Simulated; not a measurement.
The reference is PbS in the rock salt structure (space group Fm-3m, No. 225; a = 5.903 Å).

Now apply this change: the cell is scaled by 1.0058 in all directions; the atoms relax in the strained cell.

Levels (PAW, earlier PAW set): PBEsol (420 eV, no SOC); r2SCAN (500 eV, no spin-orbit coupling); HSE06 (420 eV, scalar-relativistic without spin-orbit coupling); PBEsol+SOC (420 eV, with spin-orbit coupling); HSE06+SOC (420 eV, spin-orbit coupling included).

One geometry, relaxed with PBEsol, under each level:

```json
[
 {"level": "PBEsol", "band gap": "0.27 eV", "lowest conduction level above the VBM at special points": "L 0.27 eV; W 2.13 eV; K 3.26 eV; U 3.26 eV", "electron mass": "0.093 mₑ along k, 0.15 mₑ across (at L)", "hole mass": "–", "pressure": "-1.00 GPa"},
 {"level": "r2SCAN", "band gap": "[?]", "lowest conduction level above the VBM at special points": "[?]", "electron mass": "[?]", "hole mass": "[?]", "pressure": "[?]"},
 {"level": "HSE06", "band gap": "0.81 eV", "lowest conduction level above the VBM at special points": "L 0.81 eV; W 2.75 eV; K 3.94 eV; Γ 6.03 eV", "electron mass": "–", "hole mass": "–", "pressure": "–"},
 {"level": "PBEsol+SOC", "band gap": "0.16 eV", "lowest conduction level above the VBM at special points": "L 0.16 eV; W 2.03 eV; K 3.06 eV; U 3.06 eV", "electron mass": "0.098 mₑ along k, 0.41 mₑ across (at L)", "hole mass": "–", "pressure": "-1.43 GPa"},
 {"level": "HSE06+SOC", "band gap": "0.31 eV", "lowest conduction level above the VBM at special points": "L 0.31 eV; W 2.45 eV; K 3.56 eV; Γ 4.19 eV", "electron mass": "–", "hole mass": "–", "pressure": "–"}
]
```

Question: Give the withheld r2SCAN results.

Answer: 
- r2SCAN, band gap: 0.63 eV
- r2SCAN, lowest conduction level above the VBM at special points: L 0.63 eV; W 2.46 eV; K 3.62 eV; U 3.62 eV
- r2SCAN, electron mass: 0.17 mₑ (at L)
- r2SCAN, hole mass: 0.21 mₑ along k, 0.12 mₑ across (at L)
- r2SCAN, pressure: 1.15 GPa

Single points use the geometry relaxed with PBEsol. Their cutoffs differ, which shifts pressures a little. HSE06 was sampled on its mesh, a few special points and the semilocal edge points, so its gap is an upper bound. The spin-orbit shifts are approximate. Spin-orbit coupling, missing from the scalar runs, can matter with Pb. Effective masses come from finite differences of ±0.01 Å⁻¹. Along k means along the line from Γ to the band edge. No phonon test of stability was made. The zero or small gap of PbS can change with the level of theory.
